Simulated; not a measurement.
Consider ZnSe in the zinc blende structure (space group F-43m, No. 216; a = 5.634 Å).

One thing is altered: Cd replaces 25.0 % of the Zn, ordered in a cell of 8 atoms (starting symmetry Pmm2) and fully relaxed.

The other end (x = 1) is CdSe in the zinc blende structure (space group F-43m, No. 216): 28.12 Å³/atom, gap 0.48 eV (both PBEsol, which underestimates gaps).

Levels (PAW): PBEsol (420 eV, no spin-orbit coupling); r2SCAN (500 eV, no spin-orbit coupling); HSE06 (420 eV, scalar-relativistic without spin-orbit coupling).

One geometry, relaxed with PBEsol, under each level:

```csv
level,band gap,pressure
PBEsol,0.94 eV,0.00 GPa
r2SCAN,1.61 eV,1.24 GPa
HSE06,2.13 eV,–
```

Single points use the geometry relaxed with PBEsol. Their cutoffs differ, which shifts pressures a little. These are small ordered cells, not random alloys; other orderings at the same x differ. Whether these cells are dynamically stable was not tested.
